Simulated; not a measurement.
Structures of equal composition on the (111)B surface of zinc-blende InP (P plane on top): 2x2 Mg adatom at H3; 2x2 Mg adatom at T4. The slabs share one bottom face, and each structure is named by its start. These are constructed structures in small cells; real faces may alloy, dewet or reconstruct in larger ones, and not all known structures of the face are among them. Slabs of about 15 Å with all that they carry, Fermi-Dirac smearing of 0.025 eV. Bottom of the slabs: H caps on 3 of the 4 sites in each 2x2 cell, the fourth left bare. Relaxed from the named starts with such symmetry as they have, on meshes of like density; energies extrapolated to zero smearing; no spin-orbit coupling, no U. Spin-polarised runs, if any, are marked in brackets, and their order is one that fits the cell; the others ran without spin.

Host crystal: zinc-blende InP, with a band gap (PBE, scalar-relativistic without spin-orbit coupling).

Method: r2SCAN, at the PBE geometry (plane waves to 500 eV, PAW).

### Question
Put the candidates in order of energy per 1x1 cell, lowest first, for r2SCAN, at the PBE geometry.

### Answer
2x2 Mg adatom at H3 (0.000 eV [spin, 1.0 μB a cell], gap 0.54 eV on the mesh), 2x2 Mg adatom at T4 (0.118 eV [spin, 1.0 μB a cell], gap 0.39 eV on the mesh)
